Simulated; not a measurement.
Given:

End structure of a W slab with (100) faces (11 atoms a cell, 11 planes), at the in-plane lattice given:

```
CELL_PARAMETERS angstrom
      3.16500     0.00000     0.00000
      0.00000     3.16500     0.00000
      0.00000     0.00000    33.00000
ATOMIC_POSITIONS crystal
  W  0.00000 0.00000 0.24463
  W  0.50000 0.50000 0.28771
  W  0.00000 0.00000 0.33737
  W  0.50000 0.50000 0.38524
  W  0.00000 0.00000 0.43388
  W  0.50000 0.50000 0.48220
  W  0.00000 0.00000 0.53052
  W  0.50000 0.50000 0.57916
  W  0.00000 0.00000 0.62703
  W  0.50000 0.50000 0.67668
  W  0.00000 0.00000 0.71976
```

Slab: 11 atoms; k 9x9x1, smearing 0.1 eV, dipole-corrected; all atoms relaxed; start symmetry kept, larger cells not searched; no spin, no spin-orbit, no U.

Problem. What is the computed work function of the top face (PBE)?

Solution. 4.13 eV
